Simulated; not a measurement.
Base system: YN in the rock salt structure (space group Fm-3m, No. 225; a = 4.8562 Å). Axes: x, y, z lie along the cube axes.

The values are results of PBEsol, no spin-orbit coupling, not measurements.

Strains are applied to the cell and any free atomic positions relax; under biaxial strain the out-of-plane vector relaxes too.

One change was made to it. Results:

The band gap changes from 0.08 eV to zero; the pressure (mean of the normal stresses, compression positive) stays 0.0 GPa; the energy goes up by 6.1 meV/atom.

Problem. What was done to the base?
A. biaxial strain −0.18 %, plane normal [001], relaxed out of plane
B. strain tensor (xx, yy, zz, yz, xz, xy) = (−0.54, −1.53, −1.18, +0.25, +1.31, −1.12) %
C. biaxial strain −1.87 %, plane normal [001], relaxed out of plane
D. tensor shear ε_xy = −1.65 %
E. biaxial strain −3.07 %, plane normal [001], relaxed out of plane

Solution. D, tensor shear ε_xy = −1.65 %. For comparison, the energy relative to the base in the other runs: strain tensor (xx, yy, zz, yz, xz, xy) = (−0.54, −1.53, −1.18, +0.25, +1.31, −1.12) % gives +16 meV/atom; biaxial strain −0.18 %, plane normal [001], relaxed out of plane gives +0.1 meV/atom; biaxial strain −3.07 %, plane normal [001], relaxed out of plane gives +37 meV/atom; biaxial strain −1.87 %, plane normal [001], relaxed out of plane gives +13 meV/atom.

A case with no gap was solved on a k-mesh chosen for an insulator, which is coarse for it. No phonon test of stability was made. The final runs are not spin-polarised. A zero or small gap of YN can be the functional's error rather than a property of the material.
